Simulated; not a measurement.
**Sb: element substitutions**

Start from Sb in the A7 type structure (space group R-3m, No. 166; layered).

```
Sb
1.0
    2.16397     1.24937     3.78144
   -2.16397     1.24937     3.78144
    0.00000    -2.49874     3.78144
Sb
2
Direct
  0.23324   0.23324   0.23324
  0.76676   0.76676   0.76676
```

Each row replaces one element on all its sites; cell and atoms are relaxed.

Method: Kohn–Sham DFT with the r2SCAN+rVV10 functional, run with PAW and 500 eV plane waves, no spin-orbit coupling.

```
case         density  shortest interatomic distance
-------  -----------  -----------------------------
base      6.59 g/cm³                     5.518 bohr
Sb → Rh  10.90 g/cm³                     4.730 bohr
Sb → B    2.24 g/cm³                     3.278 bohr
Sb → P    3.26 g/cm³                     4.348 bohr
```

No symmetry-breaking start was tried, so stability is untested. As relaxed here, Rh is a hypothetical phase, not in the database extracts checked. For P in this form, whether it has been made was not checked. The final runs are not spin-polarised. Rh (to Pm-3m) and B changed shape or symmetry markedly on relaxing and may have left the parent's structure type. These are not the structures that B and P have at room temperature and ambient pressure: boron is then built of B12 icosahedra, which this two-atom cell cannot hold.
